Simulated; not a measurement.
This concerns the energy of one form of Si over another. The value is E(A) − E(B), in meV per atom.

A: Si (Cmcm), 12 atoms in the cell; the open-framework allotrope known as Si24, k-point mesh 10×10×4 on the run's own vectors.
```
Si
1.0
   -3.85187     0.00000     0.00000
    1.92594    -5.37614     0.00000
    0.00000     0.00000    12.74968
Si
12
Cartesian
 -1.92594  -2.76542   7.07210
  0.00000  -2.61072   0.69726
 -1.92594  -2.76542  12.05242
  0.00000  -2.61072   5.67758
  0.00000  -4.60947   4.37016
 -1.92594  -0.76666  10.74501
  0.00000  -4.60947   2.00468
 -1.92594  -0.76666   8.37952
 -1.92594  -5.06917   7.52878
  0.00000  -0.30696   1.15394
 -1.92594  -5.06917  11.59574
  0.00000  -0.30696   5.22090
```

B: Si (Fd-3m), 34 atoms in the cell, the empty type-II clathrate framework and not diamond, which has the same space group, k-point mesh 4×4×4 on the run's own vectors.
```yaml
crystal:
  lattice:
    - [0.00000, 7.37223, 7.37223]
    - [7.37223, 0.00000, 7.37223]
    - [7.37223, 7.37223, 0.00000]
  atoms:
    - { symbol: Si, position: [0.75000, 0.75000, 0.75000] }
    - { symbol: Si, position: [0.50000, 0.50000, 0.50000] }
    - { symbol: Si, position: [0.84205, 0.84205, 0.84205] }
    - { symbol: Si, position: [0.40795, 0.40795, 0.40795] }
    - { symbol: Si, position: [0.47384, 0.84205, 0.84205] }
    - { symbol: Si, position: [0.40795, 0.40795, 0.77616] }
    - { symbol: Si, position: [0.84205, 0.47384, 0.84205] }
    - { symbol: Si, position: [0.77616, 0.40795, 0.40795] }
    - { symbol: Si, position: [0.84205, 0.84205, 0.47384] }
    - { symbol: Si, position: [0.40795, 0.77616, 0.40795] }
    - { symbol: Si, position: [0.99545, 0.61953, 0.38957] }
    - { symbol: Si, position: [0.38957, 0.99545, 0.61953] }
    - { symbol: Si, position: [0.61953, 0.38957, 0.99545] }
    - { symbol: Si, position: [0.25455, 0.86043, 0.63047] }
    - { symbol: Si, position: [0.86043, 0.63047, 0.25455] }
    - { symbol: Si, position: [0.63047, 0.25455, 0.86043] }
    - { symbol: Si, position: [0.61953, 0.99545, 0.99545] }
    - { symbol: Si, position: [0.99545, 0.38957, 0.99545] }
    - { symbol: Si, position: [0.38957, 0.61953, 0.99545] }
    - { symbol: Si, position: [0.25455, 0.63047, 0.86043] }
    - { symbol: Si, position: [0.25455, 0.25455, 0.63047] }
    - { symbol: Si, position: [0.25455, 0.86043, 0.25455] }
    - { symbol: Si, position: [0.99545, 0.38957, 0.61953] }
    - { symbol: Si, position: [0.99545, 0.61953, 0.99545] }
    - { symbol: Si, position: [0.99545, 0.99545, 0.38957] }
    - { symbol: Si, position: [0.63047, 0.25455, 0.25455] }
    - { symbol: Si, position: [0.25455, 0.25455, 0.86043] }
    - { symbol: Si, position: [0.86043, 0.25455, 0.63047] }
    - { symbol: Si, position: [0.38957, 0.99545, 0.99545] }
    - { symbol: Si, position: [0.61953, 0.99545, 0.38957] }
    - { symbol: Si, position: [0.99545, 0.99545, 0.61953] }
    - { symbol: Si, position: [0.86043, 0.25455, 0.25455] }
    - { symbol: Si, position: [0.63047, 0.86043, 0.25455] }
    - { symbol: Si, position: [0.25455, 0.63047, 0.25455] }
```

All numbers come from an electronic-structure code, plane waves with PAW, the program's default PAW set, cutoff 420 eV. The structures are at rest with PBE; other levels are single points on them. HSE06 runs on coarser k-point meshes, mended by the PBE difference between the two meshes. Neutral cells; Fermi-Dirac smearing of at most 0.05 eV in the solids, energies taken to zero width. The lattices are those relaxed with PBE, so at other levels the solids can be strained, which adds to the spread. Larger cells are relaxed from a start prepared with the learned potential CHGNet, on a coarser mesh till forces fall under 0.03 eV/Å, which some starts already meet. A dispersion term (D3(BJ), or D4 for r2SCAN) was computed beside these levels and is taken off wherever the name lacks it. Static lattices, no vibrational contributions. The structures are the rest points that the relaxations reached, not proven lowest.

### Question
What value does HSE06 give?

### Answer
35 meV/atom for A less B, so Si (Fd-3m) (B) lies lower.

### Question
List the value at the remaining levels and say how far they part.

### Answer
| Functional | value (meV/atom) | less HSE06 |
|---|---|---|
| PBE | 38 | 3 |

The levels span only 3 meV/atom, too little to tell them apart.
